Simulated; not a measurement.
Al on the Si site + 1 H in 3C silicon carbide. Level of theory: PBE, PAW (plane waves to 420 eV).

Input:

Input:
```yaml
crystal:
  lattice:
    - [8.76, 0.0, 0.0]
    - [0.0, 0.0, -8.76]
    - [0.0, 8.76, 0.0]
  atoms:
    - { symbol: Al, position: [-0.0009085223, -0.0009457201, 0.0013448322] }
    - { symbol: Si, position: [-0.0026678097, 0.2497263588, 0.2520169468] }
    - { symbol: Si, position: [0.2497932108, -0.0027290757, 0.2520129638] }
    - { symbol: Si, position: [0.2538528518, 0.2537860065, 0.0102292157] }
    - { symbol: C, position: [0.1241909809, 0.1241233991, 0.3758316673] }
    - { symbol: C, position: [0.1237618658, 0.3753941665, 0.1279533882] }
    - { symbol: C, position: [0.3754626666, 0.1236956481, 0.127952593] }
    - { symbol: C, position: [0.3743057272, 0.3742377025, 0.3766031667] }
    - { symbol: Si, position: [-0.0007495848, -0.0008163992, 0.5002017992] }
    - { symbol: Si, position: [-0.0097834779, 0.253779591, 0.7466046601] }
    - { symbol: Si, position: [0.2538591282, -0.0098526993, 0.7465928317] }
    - { symbol: Si, position: [0.2488114952, 0.2487451541, 0.4998486167] }
    - { symbol: C, position: [0.1364238818, 0.1363422145, 0.864030312] }
    - { symbol: C, position: [0.1229632262, 0.3750127635, 0.62536849] }
    - { symbol: C, position: [0.3750855155, 0.122894986, 0.6253631429] }
    - { symbol: C, position: [0.3750845263, 0.3750164726, 0.8774851496] }
    - { symbol: Si, position: [-0.0007491274, 0.5001753625, 0.001198495] }
    - { symbol: Si, position: [0.0013423991, 0.7503667785, 0.2500143035] }
    - { symbol: Si, position: [0.2499465391, 0.5003653918, 0.2520373728] }
    - { symbol: Si, position: [0.2497959846, 0.7483646539, 0.0031118619] }
    - { symbol: C, position: [0.1243691848, 0.6241491325, 0.3762314823] }
    - { symbol: C, position: [0.1311751571, 0.8705969833, 0.1297736063] }
    - { symbol: C, position: [0.3757016209, 0.6234387857, 0.1262896812] }
    - { symbol: C, position: [0.3756981572, 0.8740887919, 0.3769401577] }
    - { symbol: Si, position: [-0.0011089715, 0.5003624655, 0.5000169439] }
    - { symbol: Si, position: [-0.0026666448, 0.7483651158, 0.7506559101] }
    - { symbol: Si, position: [0.24881265, 0.5005284054, 0.7516349867] }
    - { symbol: Si, position: [0.2499480902, 0.7483420521, 0.5000126088] }
    - { symbol: C, position: [0.1241914165, 0.6245483573, 0.8762564883] }
    - { symbol: C, position: [0.1237630195, 0.8724254428, 0.624986397] }
    - { symbol: C, position: [0.3743052699, 0.6237758226, 0.6261432564] }
    - { symbol: C, position: [0.3754661999, 0.8724231114, 0.8766821837] }
    - { symbol: Si, position: [0.5002447304, -0.0008174365, 0.0011986862] }
    - { symbol: Si, position: [0.5004367123, 0.2498780614, 0.252039838] }
    - { symbol: Si, position: [0.750430051, 0.0012764264, 0.2500204394] }
    - { symbol: Si, position: [0.7484271739, 0.2497284762, 0.0031176533] }
    - { symbol: C, position: [0.6242132219, 0.1242985776, 0.3762346136] }
    - { symbol: C, position: [0.6235019405, 0.3756365125, 0.1262910057] }
    - { symbol: C, position: [0.8706502282, 0.1311141518, 0.1297907232] }
    - { symbol: C, position: [0.8741549691, 0.375634265, 0.3769424314] }
    - { symbol: Si, position: [0.5004280279, -0.0011760452, 0.5000164118] }
    - { symbol: Si, position: [0.5005947255, 0.248745607, 0.7516361504] }
    - { symbol: Si, position: [0.748431037, -0.0027353543, 0.7506564631] }
    - { symbol: Si, position: [0.7484115133, 0.2498773853, 0.5000128886] }
    - { symbol: C, position: [0.6246120447, 0.1241227346, 0.8762560609] }
    - { symbol: C, position: [0.6238447986, 0.3742369596, 0.6261440311] }
    - { symbol: C, position: [0.8724955621, 0.1236927481, 0.624989461] }
    - { symbol: C, position: [0.8724945709, 0.3753930633, 0.8766869344] }
    - { symbol: Si, position: [0.5004295431, 0.5003633832, 0.001554413] }
    - { symbol: Si, position: [0.5001722383, 0.7495395442, 0.2508420681] }
    - { symbol: Si, position: [0.7496074732, 0.5001062515, 0.2508425575] }
    - { symbol: Si, position: [0.750433665, 0.750363597, -0.0008941102] }
    - { symbol: C, position: [0.6244455803, 0.6243808714, 0.3760016669] }
    - { symbol: C, position: [0.6251512846, 0.8746587336, 0.1257203847] }
    - { symbol: C, position: [0.8747266285, 0.6250851109, 0.1257192586] }
    - { symbol: C, position: [0.8747275732, 0.874659148, 0.3752959541] }
    - { symbol: Si, position: [0.4994551051, 0.4993852434, 0.5009934197] }
    - { symbol: Si, position: [0.5004392261, 0.7483393298, 0.7505000463] }
    - { symbol: Si, position: [0.7484108274, 0.5003666113, 0.7505030777] }
    - { symbol: Si, position: [0.7496072597, 0.749539615, 0.5002742891] }
    - { symbol: C, position: [0.6242180997, 0.6241497087, 0.8760798351] }
    - { symbol: C, position: [0.6235052268, 0.8740896128, 0.6247468575] }
    - { symbol: C, position: [0.8741561936, 0.6234403592, 0.6247485616] }
    - { symbol: C, position: [0.8706648917, 0.8705942257, 0.8692714166] }
    - { symbol: H, position: [0.2093859069, 0.2093575593, -0.2089957866] }
  host:
    repeats: [2, 2, 2]
    atoms:
      - { symbol: Si, position: [0.0, 0.0, 0.0] }
      - { symbol: Si, position: [0.0, 0.5, 0.5] }
      - { symbol: Si, position: [0.5, 0.0, 0.5] }
      - { symbol: Si, position: [0.5, 0.5, 0.0] }
      - { symbol: C, position: [0.25, 0.25, 0.75] }
      - { symbol: C, position: [0.25, 0.75, 0.25] }
      - { symbol: C, position: [0.75, 0.25, 0.25] }
      - { symbol: C, position: [0.75, 0.75, 0.75] }
basis:
  ecutwfc: 420
  ecutrho_ratio: 4
  xc_grid: 2
kpoints:
  mp_grid: { grid: [2, 2, 2], shift: [0.5, 0.5, 0.5] }
hamiltonian:
  xc: pbe
  dispersion: none
  pseudopotentials: { kind: paw }
scf:
  n_extra_bands: 10
  occupations: { method: fermi_dirac, width: 0.01 }
checkpoint:
  read: qp0m0.run
  write: qp0m0.mesh.run
  write_every: 1000
  write_wavefunctions: false
output:
  forces: true
  eigenvalues: true
  eigenstates:
    kpoints:
      - [0.0, 0.0, 0.0]
    e_range: [-2.4, 2.4]
    localisation: true
```

Log, shortened and rounded:

```
WARN dft: RAYON_NUM_THREADS=4 ignored (pool sized by the plan → 4); use --threads N
Pseudopotentials: kind: paw
Pseudopotential: Al, paw, valence charge 3
Pseudopotential: Si, paw, valence charge 4
Pseudopotential: C, paw, valence charge 4
Pseudopotential: H, paw, valence charge 1
Functional definition: PBE
Crystal: 65 atoms, lattice volume = 672.221 Å³
Basis set: ecut = 420 eV, 13205 PW (Γ), exchange–correlation on 120×120×120 points (8 copies of the dense FFT grid, shifted against one another)
Bands: 138, of which v1, the nominal top of the filled ones, is band 128 counted from 1 (127 counted from 0)
Symmetry: 1 space group operations
Space group: P1 (ITA 1), of the structure as read, at distance tolerance 8.8e-5 Å
k-points: 4 of 8 (time reversal used)
Initial density: read from a saved state, or passed on in memory by an earlier SCF of this step, an earlier step, the calling program or the single point that …
Stability of the state it starts from, as read at its close in the unpolarized treatment …
Initial wavefunctions: pseudopotential atomic-orbital guess
Eigensolver: davidson
Functional: x = pbe(κ = 0.804, μ = 0.219515), c = pbe(β = 0.066725)
iter 1 solved again at ethr=3.65e-8 eV; its pass at ethr=3.10e-3 eV (dr2=9.34e-5 eV) is discarded
SCF iter   1: F=—  HF=-28304.758130 eV  |F-HF|=—  |Δ(HF+E_count)|=         —  Δρ=2.55e-6  dr2=4.13e-8  ethr=3.65e-8  ⟨swp⟩=4.0  Hψ=4826  notcnv=0
all-band conjugate gradients solve this SCF's bands
preconditioner: auto → Resta (q_TF=auto, 2.323 Å⁻¹)
SCF iter   2: F=-28304.758130 eV  HF=-28304.758130 eV  |F-HF|=1.43e-9  |Δ(HF+E_count)|=   3.23e-8  Δρ=1.53e-6  dr2=1.57e-8  ethr=1.61e-11  ⟨swp⟩=7.2  Hψ=2645  notcnv=0
SCF 1 converged in 2 iterations: F = -28304.758130 eV  dr2 = 1.57e-8
NSCF: frozen V_eff on 1 k-points
SCF converged after 2 iterations
Stability not checked: this state was not tested for a lower state beside it, because too few of the mixer's solves of this state at the end of the SCF gave a …
Free energy (F): -28304.758130 eV
Harris-Foulkes:  -28304.758130 eV  (|F-HF|=1.43e-9)
Internal energy: -28304.758130 eV  (E = F + TS)
E sigma→0 (E₀):  -28304.758130 eV
Fermi energy:    10.319963 eV
--- Per-component energies (eV) ---
  E_band       = 877.114954
  E_kinetic    = 4324.331800
  E_local      = -3410.053465  (includes V_loc(G=0)·N_el)
  E_nonlocal   = 1642.346756
  E_hartree    = 1051.341936
  E_xc         = -3364.429295
  E_vxc        = -3486.819679  (∫ρ·V_xc dr)
  E_paw        = -19540.786988  (= ΣΔE_a)
  E_vpaw       = -295.374383  (= ΣTr[D̂ρ^β])
  E_aug_tail   = -0.000868  (compensation charges beyond the density's cutoff)
  E_ewald      = -9007.508006
  E_smearing   = -0.000000  (= −TS)
  E_closure    = -0.000000  (closes the sum)
  Σ components = -28304.758130   (vs F -28304.758130, Δ=0.00e0)
  [band-id]    e_kinetic+e_local+e_nonlocal+2·e_hartree+e_vxc+e_vpaw+e_augmentation_tail = 877.114034   (vs E_band 877.114954, Δ=-9.19e-4)
--- Forces (eV/Å), atoms counted from 1 ---
  atom   1  Al    -0.00353814     0.00429581     0.00665566
  atom   2  Si     0.00054584    -0.00006809     0.00001527
  atom   3  Si    -0.00059441    -0.00046383     0.00070023
  atom   4  Si    -0.00031080    -0.00280747     0.00122782
  atom   5  C     -0.00040049    -0.00033154    -0.00014811
  atom   6  C      0.00032679    -0.00006326    -0.00051994
  atom   7  C      0.00102434     0.00013712    -0.00070577
  atom   8  C     -0.00022818     0.00071768     0.00033293
  atom   9  Si    -0.00010434     0.00176846     0.00084374
  atom  10  Si     0.00182745    -0.00069569     0.00026150
  atom  11  Si    -0.00113012     0.00106384    -0.00213714
  atom  12  Si     0.00112881     0.00025716    -0.00075494
  atom  13  C      0.00097531    -0.00071781    -0.00195836
  atom  14  C      0.00009346    -0.00021753     0.00019001
  atom  15  C     -0.00067747     0.00009725    -0.00089578
  atom  16  C     -0.00053894    -0.00071078     0.00023164
  atom  17  Si    -0.00030063     0.00014397     0.00043754
  atom  18  Si     0.00141094    -0.00109001    -0.00054257
  atom  19  Si     0.00005398    -0.00042964     0.00018041
  atom  20  Si    -0.00053675    -0.00091487    -0.00007104
  atom  21  C     -0.00055833    -0.00013379     0.00027839
  atom  22  C     -0.00237914     0.00098004    -0.00157463
  atom  23  C     -0.00027853     0.00028993     0.00009457
  atom  24  C      0.00017576    -0.00002083    -0.00035492
  atom  25  Si     0.00042877     0.00053426    -0.00030574
  atom  26  Si     0.00110725     0.00006000    -0.00000454
  atom  27  Si     0.00079051    -0.00061924    -0.00058733
  atom  28  Si    -0.00046629     0.00095679    -0.00033226
  atom  29  C     -0.00011955     0.00012226     0.00034390
  atom  30  C      0.00051797    -0.00121498    -0.00040418
  atom  31  C      0.00010881    -0.00011829     0.00083469
  atom  32  C      0.00096253    -0.00005872    -0.00039602
  atom  33  Si    -0.00122844    -0.00004255     0.00068844
  atom  34  Si    -0.00123722    -0.00075508    -0.00007025
  atom  35  Si     0.00004824    -0.00094667    -0.00012303
  atom  36  Si    -0.00048742    -0.00133271     0.00012923
  atom  37  C      0.00049504    -0.00008634    -0.00003386
  atom  38  C      0.00049915     0.00040556     0.00020632
  atom  39  C      0.00162977    -0.00037258     0.00190951
  atom  40  C      0.00029571     0.00000779     0.00024363
  atom  41  Si     0.00019884     0.00023176     0.00017865
  atom  42  Si     0.00050927    -0.00103265    -0.00063305
  atom  43  Si    -0.00007858     0.00002489    -0.00049610
  atom  44  Si     0.00001185     0.00145430     0.00004501
  atom  45  C      0.00066987     0.00047778    -0.00022408
  atom  46  C     -0.00058342    -0.00002312     0.00019460
  atom  47  C      0.00004521    -0.00127834    -0.00064730
  atom  48  C      0.00003834     0.00006715    -0.00074951
  atom  49  Si     0.00013071    -0.00006950    -0.00044423
  atom  50  Si    -0.00023214    -0.00069959    -0.00029131
  atom  51  Si    -0.00014106    -0.00074390    -0.00011069
  atom  52  Si     0.00039755    -0.00101677    -0.00096535
  atom  53  C     -0.00001030     0.00027784     0.00057052
  atom  54  C      0.00100866     0.00080736     0.00018876
  atom  55  C     -0.00023027     0.00090204    -0.00032666
  atom  56  C     -0.00042286    -0.00080862     0.00006927
  atom  57  Si     0.00009787     0.00007532    -0.00045120
  atom  58  Si    -0.00121951     0.00009940    -0.00065037
  atom  59  Si     0.00030693    -0.00025291     0.00064380
  atom  60  Si     0.00012239     0.00051441    -0.00036075
  atom  61  C      0.00001934     0.00045371     0.00060739
  atom  62  C      0.00020644    -0.00031716     0.00005810
  atom  63  C      0.00013166    -0.00022013     0.00042335
  atom  64  C     -0.00022232     0.00244875    -0.00111317
  atom  65  H     -0.00009575     0.00097917     0.00059700
  max |Σ_I F_I| component: 2.32e-5 eV/Å
--- Band table (eV) ---
  k-point 0: bands = [bands 117 to 138 of 138] ["8.0647", "8.1106", "8.2857", "8.2948", "8.3431", "8.4452", "8.4923", "8.6804", "8.6816", "8.8305", "9.0582", "9.1648", "11.5075", "11.5766", "11.5806", "12.8061", "12.8541", "12.8634", "13.2066", "13.5427", "13.5636", "13.5909"]
  k-point 1: bands = [bands 117 to 138 of 138] ["8.1372", "8.1372", "8.2097", "8.2877", "8.2878", "8.4397", "8.4398", "8.6847", "8.8079", "8.8080", "9.1714", "9.1715", "11.4559", "11.5816", "11.5817", "12.8543", "12.8543", "12.8602", "13.2060", "13.5212", "13.5212", "13.6018"]
  k-point 2: bands = [bands 117 to 138 of 138] ["8.0648", "8.1106", "8.2857", "8.2948", "8.3430", "8.4452", "8.4923", "8.6805", "8.6816", "8.8305", "9.0582", "9.1649", "11.5075", "11.5766", "11.5806", "12.8062", "12.8542", "12.8634", "13.2065", "13.5426", "13.5636", "13.5908"]
  k-point 3: bands = [bands 117 to 138 of 138] ["8.0648", "8.1107", "8.2856", "8.2948", "8.3430", "8.4451", "8.4921", "8.6804", "8.6816", "8.8306", "9.0582", "9.1649", "11.5075", "11.5766", "11.5806", "12.8062", "12.8542", "12.8634", "13.2064", "13.5427", "13.5636", "13.5909"]
```
